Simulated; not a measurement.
(GaSb)6/(InAs)2 zinc blende (001) superlattice on GaSb

A (001) superlattice of 6 double layers of GaSb and 2 of InAs (both in the zinc blende type), in-plane lattice that of GaSb; the cell holds Ga6Sb6In2As2; its two interfaces are unlike, and offsets are their mean.

Computed with PBE (plane waves to 420 eV, PAW). No spin–orbit coupling; with elements this heavy it can move edges by tenths of an eV. Its k-point mesh 7×7×2, Fermi–Dirac width 0.01 eV.

- period = 24.77 Å
- in-plane lattice vector = 4.400 Å
- strain of bulk InAs held on this lattice, in plane and along the normal = +0.57 %, then -0.71 %
- PBE gap of the superlattice over the mesh and listed points off it = 0.07 eV (not proof of an open gap: the lowest empty state at Γ is mostly on Sb, like the valence states, a sign of PBE's inverted band order, and bands may meet between the sampled points)

```
CELL_PARAMETERS angstrom
      4.39963     0.00000     0.00000
      0.00000     4.39963     0.00000
      0.00000     0.00000    24.77126
ATOMIC_POSITIONS crystal
  Ga 0.00000 0.00000 0.99842
  Sb 0.50000 0.00000 0.06087
  Ga 0.50000 0.50000 0.12325
  Sb 0.00000 0.50000 0.18584
  Ga 0.00000 0.00000 0.24840
  Sb 0.50000 0.00000 0.31094
  Ga 0.50000 0.50000 0.37356
  Sb 0.00000 0.50000 0.43608
  Ga 0.00000 0.00000 0.49876
  Sb 0.50000 0.00000 0.56124
  Ga 0.50000 0.50000 0.62405
  Sb 0.00000 0.50000 0.68599
  In 0.00000 0.00000 0.75771
  As 0.50000 0.00000 0.81973
  In 0.50000 0.50000 0.88197
  As 0.00000 0.50000 0.94448
```
